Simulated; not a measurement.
ZnO (Cmc2_1), PBE with spin-orbit coupling, rigid bands run with an electronic-structure code: Condition of this run: uniaxial stress along a of -4.4 GPa (compression positive) (the target of the relaxation). band gap 0.76 eV, N_c = 1.60e18 cm⁻³ and N_v = 5.55e19 cm⁻³ at 300 K, conductivity masses along x (a = (3.36, 0.00, 0.00) Å; b = (-1.68, 2.74, 0.00) Å; c = (0.00, 0.00, 5.16) Å) of 0.167 mₑ (electrons) and 2.42 mₑ (holes). Take k_BT = 0.02585 eV.

Q: What built-in voltage has an abrupt junction with N_A = 1e17 and N_D = 1e17 cm⁻³, all dopants ionised?

A: V_bi = E_g/e − (k_BT/e) ln(N_c N_v/(N_A N_D)) = 0.76 − 0.02585 × 9.09 = 0.52 V. It follows the computed gap one for one.

Q: Find the intrinsic carrier density and the intrinsic Fermi level.

A: n_i = √(N_c N_v) exp(−E_g/2k_BT) = 9.42e18 × exp(−14.70) = 3.9e12 cm⁻³. The level lies (k_BT/2) ln(N_v/N_c) = 46 meV from mid-gap (positive towards the conduction band). Each 0.1 eV added to the gap lowers n_i by a factor of 6.9.

Q: What thermal injection velocity √(2k_BT/πm) limits a ballistic channel along the direction named?

A: 1.32e7 cm/s for electrons and 3.46e6 cm/s for holes, a ratio of √(m_h/m_e) = 3.81, for dilute carriers.

PBE puts the gap of ZnO far below the measured one, so the built-in voltage here is far too low and the intrinsic density far too high for the real material. Rigid, parabolic bands with the computed gap; masses take one relaxation time for all states. Geometry: cell and atoms relaxed with PBEsol.
